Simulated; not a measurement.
## Habitual settings against a tight run: Te2Mo (P-6m2, 9 atoms in the cell)

Self-consistent single point on a slab of three MoTe2 layers, with vacuum along the c axis.

```xyz
9
Lattice="3.4755 0.0000 0.0000 -1.7377 3.0099 0.0000 0.0000 0.0000 30.7931" Properties=species:S:1:pos:R:3 pbc="T T T"
Te     0.0000     0.0000    29.0453
Te     0.0000     0.0000     1.7478
Te     0.0000     2.0066    21.8942
Te     0.0000     2.0066     8.8989
Te     0.0000     2.0066     5.4073
Te     0.0000     2.0066    25.3859
Mo     0.0000     0.0000    23.6396
Mo     0.0000     0.0000     7.1536
Mo     0.0000     2.0066     0.0000
```

Level of theory: PBEsol, default PAW files made with PBE (plane waves).

Base settings: basis.ecutwfc = 30.9 Ry; kpoints.mp_grid.grid = 6 6 1; hamiltonian.xc = pbesol; hamiltonian.pseudopotentials = {kind: paw} (the program's default PAW files); scf.occupations.method = fixed.

Tight run (finer mesh or higher cutoff; not a proven limit): basis.ecutwfc: 30.9 Ry → 43.4 Ry; kpoints.mp_grid.grid: 6 6 1 → 9 9 2; scf.convergence.dr2_threshold: default (1e-07 eV) → 1e-09 eV. It gave top of the valence band (on the code's own zero) 7.01 eV; gap on the k-point mesh 1.05 eV; pressure 3.33 GPa; largest force (vector length) 1.045 eV/Å.

Quick runs, as changes from the base:
- A: the base itself
- B: basis.ecutwfc: 30.9 Ry → 15.4 Ry; kpoints.mp_grid.grid: 6 6 1 → 2 2 2; scf.occupations.method: fixed → methfessel_paxton; scf.occupations.width: default → 0.0367 Ry
- C: basis.ecutwfc: 30.9 Ry → 24.6 Ry; kpoints.mp_grid.grid: 6 6 1 → 2 2 2; hamiltonian.xc: pbesol → lda [LDA (PW92)]
- D: kpoints.mp_grid.grid: 6 6 1 → 4 4 4; scf.convergence.dr2_threshold: default (1e-07 eV) → 0.0001 eV

Energies are extrapolated to zero smearing width, which holds to low order in the width alone.

Dashes: energy of C, another energy zero.

† marks runs with another functional, U, potentials or spin treatment: their distance from the tight run is not a convergence error alone.

The count of work is k-points × plane waves × bands × iterations; it is no time. 

Pressures in the table are the program's without its Pulay estimate, at a fixed set of plane waves; the tight run's value above holds the estimate.

The starting cell comes from a database of computed structures (which also holds hypothetical and non-ambient phases and stackings), without a prior relaxation at this level. Its lattice was rescaled by a random factor within 2.5 % of one. Spin-orbit coupling is off. The base run's pressure of about 3 GPa is an average over a cell that holds vacuum: it shows that the slab is strained at this level, and is no measure of distance from a bulk equilibrium volume. In the base run, forces exceed 1 eV/Å.

```tsv
run	energy less tight (meV/atom)	pressure less tight (GPa)	largest miss in a force vector (eV/Å)	count of work / tight
A	1.6	-0.01	0.008	0.15
B	4508.0	-107.90	0.513	0.048
C†	–	-1.15	0.041	0.060
D	-17.4	-0.11	0.023	0.15
```

Among the runs at the tight run's level, the energy misses run from 1.6 to 4508.0 meV/atom.

Left out of this page: 1 run of the series with a known weakness of the program; 1 run of the series unsound by tests on forces, stress, charge or solver warnings.

Keys are those of the program.
